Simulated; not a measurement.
A set of cells, compared by their Bader charge of Ti.

Cell A: a stack of composition C36H9N27Si36Ti27 on the in-plane vectors of TiN (rock salt, Fm-3m) (111), but not a cut of that crystal, 135 atoms, hexagonal cell of 9.01 Å (70.3 Å²), symmetry P3m1, 17.3 Å thick under 16 Å of vacuum, so it may be strained; planes from bottom to top: H9 | Si9 | C9 | Si9 | C9 | Si9 | C9 | Si9 | C9 | Ti9 | N9 | Ti9 | N9 | Ti9 | N9, its two faces unlike (dipole correction applied); a model cell; spin state with PBE: run without spin, k-point mesh 3×3×1.
```xyz
135
Lattice="9.0093 0.0000 0.0000 -4.5047 7.8023 0.0000 0.0000 0.0000 33.1979" Properties=species:S:1:pos:R:3 pbc="T T T"
Si     1.3657     0.7885    16.9179
Si    -0.1347     1.6561    11.8227
Si     8.8741    -0.0780    14.3701
Si     8.8748    -0.0776     9.2834
C      1.3663     0.7888    15.0222
C     -0.1345     1.6562     9.9279
C      8.8745    -0.0778    12.4820
C      8.8734    -0.0785    17.5938
H      8.8749    -0.0776     7.7832
Si    -0.1359     3.3892    16.9179
Si    -1.6363     4.2568    11.8227
Si     7.3726     2.5227    14.3701
Si     7.3733     2.5231     9.2834
C     -0.1352     3.3896    15.0222
C     -1.6361     4.2570     9.9279
C      7.3730     2.5229    12.4820
C      7.3718     2.5223    17.5938
H      7.3734     2.5232     7.7832
Si    -1.6374     5.9900    16.9179
Si    -3.1378     6.8576    11.8227
Si     5.8710     5.1235    14.3701
Si     5.8717     5.1239     9.2834
C     -1.6368     5.9904    15.0222
C     -3.1376     6.8577     9.9279
C      5.8714     5.1237    12.4820
C      5.8702     5.1230    17.5938
H      5.8718     5.1239     7.7832
Si     4.3688     0.7885    16.9179
Si     2.8684     1.6561    11.8227
Si     2.8679    -0.0780    14.3701
Si     2.8686    -0.0776     9.2834
C      4.3694     0.7888    15.0222
C      2.8686     1.6562     9.9279
C      2.8683    -0.0778    12.4820
C      2.8671    -0.0785    17.5938
H      2.8687    -0.0776     7.7832
Si     2.8672     3.3892    16.9179
Si     1.3668     4.2568    11.8227
Si     1.3664     2.5227    14.3701
Si     1.3671     2.5231     9.2834
C      2.8679     3.3896    15.0222
C      1.3671     4.2570     9.9279
C      1.3668     2.5229    12.4820
C      1.3656     2.5223    17.5938
H      1.3672     2.5232     7.7832
Si     1.3657     5.9900    16.9179
Si    -0.1347     6.8576    11.8227
Si    -0.1352     5.1235    14.3701
Si    -0.1345     5.1239     9.2834
C      1.3663     5.9904    15.0222
C     -0.1345     6.8577     9.9279
C     -0.1348     5.1237    12.4820
C     -0.1360     5.1230    17.5938
H     -0.1344     5.1239     7.7832
Si     7.3719     0.7885    16.9179
Si     5.8715     1.6561    11.8227
Si     5.8710    -0.0780    14.3701
Si     5.8717    -0.0776     9.2834
C      7.3725     0.7888    15.0222
C      5.8717     1.6562     9.9279
C      5.8714    -0.0778    12.4820
C      5.8702    -0.0785    17.5938
H      5.8718    -0.0776     7.7832
Si     5.8703     3.3892    16.9179
Si     4.3699     4.2568    11.8227
Si     4.3695     2.5227    14.3701
Si     4.3702     2.5231     9.2834
C      5.8710     3.3896    15.0222
C      4.3702     4.2570     9.9279
C      4.3699     2.5229    12.4820
C      4.3687     2.5223    17.5938
H      4.3703     2.5232     7.7832
Si     4.3688     5.9900    16.9179
Si     2.8684     6.8576    11.8227
Si     2.8679     5.1235    14.3701
Si     2.8686     5.1239     9.2834
C      4.3694     5.9904    15.0222
C      2.8686     6.8577     9.9279
C      2.8683     5.1237    12.4820
C      2.8671     5.1230    17.5938
H      2.8687     5.1239     7.7832
N      1.3635     0.7872    25.1192
N     -0.1374     1.6545    22.8081
N      1.3646     2.5217    20.4477
Ti     1.3635     2.5210    24.3490
Ti     1.3642     0.7876    21.6732
Ti    -0.1366     1.6550    19.2397
N     -0.1380     3.3880    25.1192
N     -1.6389     4.2553    22.8081
N     -0.1369     5.1225    20.4477
Ti    -0.1381     5.1218    24.3490
Ti    -0.1373     3.3884    21.6732
Ti    -1.6381     4.2557    19.2397
N     -1.6396     5.9888    25.1192
N     -3.1405     6.8561    22.8081
N     -1.6385     7.7232    20.4477
Ti    -1.6396     7.7226    24.3490
Ti    -1.6389     5.9892    21.6732
Ti    -3.1397     6.8565    19.2397
N      4.3667     0.7872    25.1192
N      2.8657     1.6545    22.8081
N      4.3677     2.5217    20.4477
Ti     4.3666     2.5210    24.3490
Ti     4.3673     0.7876    21.6732
Ti     2.8665     1.6550    19.2397
N      2.8651     3.3880    25.1192
N      1.3642     4.2553    22.8081
N      2.8662     5.1225    20.4477
Ti     2.8650     5.1218    24.3490
Ti     2.8658     3.3884    21.6732
Ti     1.3650     4.2557    19.2397
N      1.3635     5.9888    25.1192
N     -0.1374     6.8561    22.8081
N      1.3646     7.7232    20.4477
Ti     1.3635     7.7226    24.3490
Ti     1.3642     5.9892    21.6732
Ti    -0.1366     6.8565    19.2397
N      7.3698     0.7872    25.1192
N      5.8688     1.6545    22.8081
N      7.3708     2.5217    20.4477
Ti     7.3697     2.5210    24.3490
Ti     7.3704     0.7876    21.6732
Ti     5.8696     1.6550    19.2397
N      5.8682     3.3880    25.1192
N      4.3673     4.2553    22.8081
N      5.8693     5.1225    20.4477
Ti     5.8681     5.1218    24.3490
Ti     5.8689     3.3884    21.6732
Ti     4.3681     4.2557    19.2397
N      4.3667     5.9888    25.1192
N      2.8657     6.8561    22.8081
N      4.3677     7.7232    20.4477
Ti     4.3666     7.7226    24.3490
Ti     4.3673     5.9892    21.6732
Ti     2.8665     6.8565    19.2397
```

Cell B: a stack of composition C36H9N26Si36Ti27 on the in-plane vectors of TiN (rock salt, Fm-3m) (111), but not a cut of that crystal, 134 atoms, hexagonal cell of 9.01 Å (70.3 Å²), symmetry P3m1, 17.3 Å thick under 16 Å of vacuum, so it may be strained; planes from bottom to top: H9 | Si9 | C9 | Si9 | C9 | Si9 | C9 | Si9 | C9 | Ti9 | N8 | Ti9 | N9 | Ti9 | N9, its two faces unlike (dipole correction applied); a model cell; spin state with PBE: no moments, k-point mesh 3×3×1.
```
CELL_PARAMETERS angstrom
      9.00931     0.00000     0.00000
     -4.50466     7.80229     0.00000
      0.00000     0.00000    33.19786
ATOMIC_POSITIONS crystal
  Si 0.20270 0.10193 0.51021
  Si 0.09136 0.21235 0.35629
  Si 0.98049 0.99024 0.43304
  Si 0.98016 0.99012 0.27979
  C  0.20261 0.10166 0.45295
  C  0.09134 0.21234 0.29921
  C  0.98038 0.99016 0.37615
  C  0.97958 0.98947 0.52996
  H  0.97995 0.99018 0.23459
  Si 0.20270 0.43411 0.51021
  Si 0.09131 0.54563 0.35622
  Si 0.98049 0.32358 0.43304
  Si 0.98016 0.32338 0.27979
  C  0.20261 0.43428 0.45295
  C  0.09132 0.54565 0.29915
  C  0.98038 0.32355 0.37615
  C  0.97958 0.32344 0.52996
  H  0.97995 0.32311 0.23459
  Si 0.20209 0.76771 0.50953
  Si 0.09131 0.87901 0.35622
  Si 0.98015 0.65674 0.43286
  Si 0.98020 0.65677 0.27974
  C  0.20231 0.76782 0.45250
  C  0.09132 0.87900 0.29915
  C  0.98018 0.65676 0.37602
  C  0.98008 0.65671 0.52991
  H  0.98022 0.65678 0.23454
  Si 0.53579 0.10102 0.50951
  Si 0.42459 0.21235 0.35629
  Si 0.31331 0.99024 0.43304
  Si 0.31360 0.99013 0.27979
  C  0.53562 0.10126 0.45250
  C  0.42463 0.21234 0.29921
  C  0.31338 0.99016 0.37615
  C  0.31336 0.98946 0.52996
  H  0.31388 0.99019 0.23459
  Si 0.53489 0.43411 0.51021
  Si 0.42459 0.54558 0.35629
  Si 0.31348 0.32341 0.43312
  Si 0.31354 0.32343 0.27978
  C  0.53522 0.43428 0.45295
  C  0.42463 0.54563 0.29921
  C  0.31351 0.32342 0.37621
  C  0.31343 0.32338 0.53178
  H  0.31355 0.32344 0.23459
  Si 0.53579 0.76810 0.50951
  Si 0.42451 0.87892 0.35633
  Si 0.31331 0.65641 0.43304
  Si 0.31360 0.65680 0.27979
  C  0.53562 0.76769 0.45250
  C  0.42460 0.87897 0.29925
  C  0.31338 0.65655 0.37615
  C  0.31336 0.65723 0.52996
  H  0.31388 0.65702 0.23459
  Si 0.86872 0.10103 0.50951
  Si 0.75802 0.21243 0.35633
  Si 0.64681 0.99007 0.43296
  Si 0.64687 0.99010 0.27986
  C  0.86919 0.10126 0.45250
  C  0.75800 0.21237 0.29925
  C  0.64684 0.99009 0.37612
  C  0.64677 0.99005 0.52954
  H  0.64689 0.99011 0.23466
  Si 0.86910 0.43471 0.50953
  Si 0.75793 0.54563 0.35622
  Si 0.64665 0.32358 0.43304
  Si 0.64684 0.32337 0.27979
  C  0.86907 0.43458 0.45250
  C  0.75796 0.54565 0.29915
  C  0.64677 0.32356 0.37615
  C  0.64734 0.32344 0.52996
  H  0.64680 0.32312 0.23459
  Si 0.86910 0.76772 0.50953
  Si 0.75802 0.87892 0.35633
  Si 0.64665 0.65641 0.43304
  Si 0.64684 0.65680 0.27979
  C  0.86907 0.76782 0.45250
  C  0.75800 0.87896 0.29925
  C  0.64677 0.65655 0.37615
  C  0.64734 0.65724 0.52996
  H  0.64680 0.65701 0.23459
  N  0.20211 0.10091 0.75654
  N  0.09479 0.21406 0.68627
  Ti 0.31330 0.32332 0.73346
  Ti 0.19636 0.08937 0.65518
  Ti 0.08535 0.20934 0.57836
  N  0.20211 0.43453 0.75654
  N  0.09130 0.54542 0.68700
  N  0.31437 0.65564 0.61582
  Ti 0.31343 0.65726 0.73349
  Ti 0.19636 0.44032 0.65518
  Ti 0.09245 0.54429 0.57961
  N  0.20119 0.76726 0.75654
  N  0.09130 0.87922 0.68700
  N  0.31437 0.99206 0.61582
  Ti 0.31343 0.98950 0.73349
  Ti 0.20574 0.76954 0.65157
  Ti 0.09245 0.88150 0.57961
  N  0.53575 0.10088 0.75624
  N  0.42261 0.21407 0.68626
  N  0.64467 0.32236 0.61582
  Ti 0.64714 0.32320 0.73348
  Ti 0.53518 0.10151 0.65198
  Ti 0.42741 0.20932 0.57837
  N  0.53574 0.43454 0.75653
  N  0.42261 0.54187 0.68626
  N  0.64467 0.65564 0.61582
  Ti 0.64714 0.65727 0.73348
  Ti 0.54733 0.44033 0.65518
  Ti 0.42741 0.55143 0.57837
  N  0.53575 0.76821 0.75624
  N  0.42427 0.87880 0.68696
  N  0.64670 0.99002 0.61580
  Ti 0.64663 0.98998 0.73213
  Ti 0.53518 0.76700 0.65198
  Ti 0.42416 0.87875 0.57933
  N  0.86842 0.10088 0.75625
  N  0.75787 0.21240 0.68696
  N  0.98109 0.32236 0.61582
  Ti 0.97935 0.32319 0.73349
  Ti 0.86968 0.10151 0.65198
  Ti 0.75801 0.21259 0.57934
  N  0.86938 0.43546 0.75654
  N  0.75750 0.54542 0.68700
  N  0.98002 0.65668 0.61545
  Ti 0.97999 0.65666 0.73268
  Ti 0.86716 0.43096 0.65157
  Ti 0.75526 0.54430 0.57961
  N  0.86938 0.76725 0.75654
  N  0.75787 0.87880 0.68696
  N  0.98109 0.99206 0.61582
  Ti 0.97935 0.98950 0.73349
  Ti 0.86716 0.76953 0.65157
  Ti 0.75801 0.87875 0.57934
```

Computed with an electronic-structure code (plane waves, PAW), the program's default PAW set, cutoff 420 eV. The structures are at rest with PBE, within the held lattices. Neutral cells; Fermi-Dirac smearing of at most 0.05 eV in the solids, energies taken to zero width. Larger cells are relaxed from a start prepared with the learned potential CHGNet, on a coarser mesh till forces fall under 0.03 eV/Å, which some starts already meet. No structure search was made; lower ones may exist. Values are for these cell sizes. A dispersion term ran beside these levels; it doesn't touch the electrons. Electrons of density maxima off the nuclei are shared among the atoms. Mean over the atoms, with the range where they differ; positive means electrons lost.

Problem. Give the Bader charge of Ti (e) at the level PBE, cell by cell.

Solution. 
| cell | PBE |
|---|---|
| A | 1.76 (1.47 to 1.94) |
| B | 1.71 (1.22 to 1.95) |

With PBE the value of A exceeds that of B by 0.05 e.

The program is an electronic-structure code.
